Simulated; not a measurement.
BiOF, response to strain and stress

Consider BiOF (space group P4/nmm, No. 129; a = 3.737 Å, c = 6.163 Å). Axes: x, y, z lie along a, b, c of the conventional cell.

Strains are applied to the cell and any free atomic positions relax; under stress the whole cell relaxes.

Computed with PBEsol (PAW, scalar-relativistic without spin-orbit coupling).

| case | band gap | gap character | electron mass |
|---|---|---|---|
| base | 3.17 eV | – | 0.89 mₑ along k, 0.41 mₑ across (at Z) |
| uniaxial stress, 0.5 GPa tension along x | 3.14 eV | direct at Z | 0.87 mₑ along k, 0.41 mₑ across (at Z) |
| uniaxial stress, 2 GPa tension along x | 3.04 eV | direct at Z | 0.41 mₑ along x, 0.39 mₑ along y, 0.83 mₑ along z (at Z) |
| tensor shear ε_xy = −3.76 % | 3.09 eV | indirect, T → Z | 1.1 mₑ along k, 0.41 mₑ across (at Z) |

With Bi present, leaving out spin-orbit coupling can change the band edges. Effective masses come from finite differences of ±0.01 Å⁻¹. Along k means along the line from Γ to the band edge. Stability under load was not tested beyond the relaxation. Labels are those of the standard path for the cell's own space group.
